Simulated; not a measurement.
TaRu (P4/mmm, No. 123; start mp-1217908) was calculated with PBEsol (plane waves, PAW).

Input file:

Input:
```yaml
crystal:
  lattice:
    - [2.1247492288, -2.1248358364, 0.0]
    - [2.1247492288, 2.1248358364, 0.0]
    - [0.0, 0.0, 3.3611158718]
  atoms:
    - { symbol: Ta, position: [0.5, 0.5, 0.5] }
    - { symbol: Ru, position: [0.0, 0.0, 0.0] }
basis:
  ecutwfc: 520
  ecutrho_ratio: 4
  xc_grid: 2
kpoints:
  mp_grid: { grid: [20, 20, 14] }
hamiltonian:
  xc: pbesol
  dispersion: none
  pseudopotentials: { paw: { folder: ./paw }, kind: paw }
scf:
  occupations: { method: fermi_dirac, width: 0.05 }
output:
  forces: true
  stress: true
  eigenvalues: true
relax:
  f_tol: 0.004
  escape_saddle: false
  max_steps: 80
  cell: { stress_tol: 0.02, fix: [volume] }
```

Excerpt of the program's output:

```
WARN 8 symmetry operations that the atoms keep within the bar at which the run's group was sought (crystal.symmetry.tolerance 1.0e-5, or twice it) were not …
Relaxation: its limit of steps is 80 (relax.max_steps)
Crystal: 2 atoms, lattice volume = 30.349 Å³
Basis set: ecut = 520 eV, 821 PW (Γ), exchange–correlation on 48×48×50 points (8 copies of the dense FFT grid, shifted against one another)
Bands: 19, of which v1, the nominal top of the filled ones, is band 15 counted from 1 (14 counted from 0)
Symmetry: 8 space group operations
Space group: Cmmm (ITA 65), of the structure as read, at distance tolerance 3.1e-5 Å
k-points: 888 of 5600
Initial density: superposition of atomic densities (chi_scale 0.1, normalization cell, long waves kept (reshape's long-wave potential 0.00 eV rms))
Functional: x = pbesol(κ = 0.804, μ = 0.12345679012345678), c = pbesol(β = 0.046)
SCF iter   1: F=—  HF=-15628.606921 eV  |F-HF|=—  |Δ(HF+E_count)|=         —  Δρ=2.47e-1  dr2=3.05e1
SCF iter   2: F=—  HF=-15626.476482 eV  |F-HF|=—  |Δ(HF+E_count)|=    2.13e0  Δρ=1.73e-1  dr2=1.62e1
  ...
SCF 1 converged in 8 iterations: F = -15624.544763 eV  dr2 = 2.06e-8
Crystal: 2 atoms, lattice volume = 30.349 Å³
Initial density: handed on by an earlier stage of this run
SCF 2 converged in 6 iterations: F = -15624.544761 eV  dr2 = 8.23e-14
Crystal: 2 atoms, lattice volume = 30.349 Å³
SCF 3 converged in 9 iterations: F = -15624.544767 eV  dr2 = 6.48e-18
Crystal: 2 atoms, lattice volume = 30.349 Å³
SCF iter   8: F=-15624.544767 eV  HF=-15624.544767 eV  |F-HF|=3.64e-12  |Δ(HF+E_count)|=  7.28e-12  Δρ=2.10e-9  dr2=2.03e-15
SCF iter   9: F=-15624.544767 eV  HF=-15624.544767 eV  |F-HF|=1.27e-11  |Δ(HF+E_count)|=  9.09e-12  Δρ=8.87e-10  dr2=3.69e-16
SCF 4 converged in 9 iterations: F = -15624.544767 eV  dr2 = 3.69e-16
SCF converged after 9 iterations
Free energy (F): -15624.544767 eV
Internal energy: -15624.530731 eV  (E = F + TS)
E sigma→0 (E₀):  -15624.537749 eV
Fermi energy:    22.113379 eV
--- Forces (eV/Å), atoms counted from 1 ---
  atom   1  Ta     0.00000000     0.00000000     0.00000000
  atom   2  Ru     0.00000000    -0.00000000     0.00000000
--- Stress (GPa, compression-positive) ---
        5.782683       0.000000       0.000000
        0.000000       5.780845       0.000000
        0.000000       0.000000       5.782022
  P = ⅓ Tr σ = 5.7819 GPa (57.819 kbar)
```

The cell is one volume of an energy–volume scan, off the minimum.

The PAW data were made under PBE.

Note: the run has no spin polarisation, so it can have missed a magnetic state. Note: the relaxation could not lower the start's symmetry, so the cell can be a saddle point above a distorted one.

A start named mp-… is a Materials Project structure, which can be a computed phase never made.
